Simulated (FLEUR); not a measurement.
# Several settings converged on FePt (P4mm, 2 atoms in the cell)

```
FePt
1.0
    2.73360     0.00000     0.00000
    0.00000     2.73360     0.00000
    0.00000     0.00000     3.72855
Fe Pt
1 1
Direct
  0.00000   0.00000   0.01341
  0.50000   0.50000   0.50000
```
Moments meant for the start (each program seeds them in its own way; μB, in the order of the atoms Fe Pt): 3.0 0.0.

Base method: FLEUR with PBE, all-electron FLAPW (FLEUR), scalar-relativistic valence.

Base settings: Kmax = 4.3 1/bohr; GmaxXC = 12.9 1/bohr; xcFunctional = pbe; jspins = 2; l_soc = F; mode = hist; fermiSmearingEnergy = 0.00367493 Htr; mesh (inpgen div1-3) = 6 6 4; inpgen gamma flag = true; Gmax = 12.9 1/bohr.

Core times come from one kind of shared machine, to one figure; runs under 30 s give none.

**The k-point mesh**

Moved along: kpt_gamma.

The second cell is the first with its lattice scaled by 0.98.

Only quantities that move along the ladder and can be compared are tabulated.

```csv
kpt_div,free energy less the last step's (meV/atom),energy of the compressed cell less the first (meV/atom),net moment (μB/atom),core time / last (rough)
2 2 2,1020.09,108.72,1.776,0.4
3 3 3,-51.27,56.88,1.723,0.4
4 4 3,-8.43,48.01,1.651,0.5
6 6 4,0.00,47.27,1.655,1
```

Coarsest kpt_div that holds the energy of the compressed cell less the first within 2 meV/atom of the last step, with all finer ones: 4 4 3; the step before is off by 9.6 meV/atom.

Coarsest kpt_div that holds the free energy within 5 meV/atom: not settled: the last two steps still differ by 8.4 meV/atom, over half the tolerance, so the ladder does not show it.

Coarsest kpt_div that holds the net moment within 0.02 μB/atom of the last step, with all finer ones: 4 4 3; the step before is off by 0.069 μB/atom.

**Shifted k-point meshes**

In this ladder: kpt_gamma = false.

Only quantities that move along the ladder and can be compared are tabulated.

The magnetic state is not the same in all runs (site moments differ, or a search went on to a lower state), so steps between rows are not convergence errors alone.

| kpt_div | free energy less the last step's (meV/atom) | net moment (μB/atom) | core time / last (rough) |
|---|---|---|---|
| 2 2 2 | -706.29 | 2.000 | 0.1 |
| 6 6 4 | 13.52 | 1.709 | 0.3 |
| 8 8 6 | 5.01 | 1.653 | 0.4 |
| 10 10 8 | 0.00 | 1.638 | 1 |

Coarsest kpt_div that holds the free energy within 2 meV/atom: not settled: the last two steps still differ by 5.0 meV/atom, over half the tolerance, so the ladder does not show it.

Coarsest kpt_div that holds the net moment within 0.05 μB/atom of the last step, with all finer ones: 8 8 6, at about 0.4 of the last step's time; the step before is off by 0.071 μB/atom.

On the base run: the starting cell has typed, rounded lattice constants, without a prior relaxation at this level. Its lattice was rescaled by up to half a per cent. One atom was moved a little off its site on purpose. The magnetic order is the one reached from the typed start; others were not searched systematically. Values depend on the basis (sphere radii, cutoffs, local orbitals), which need not be converged.
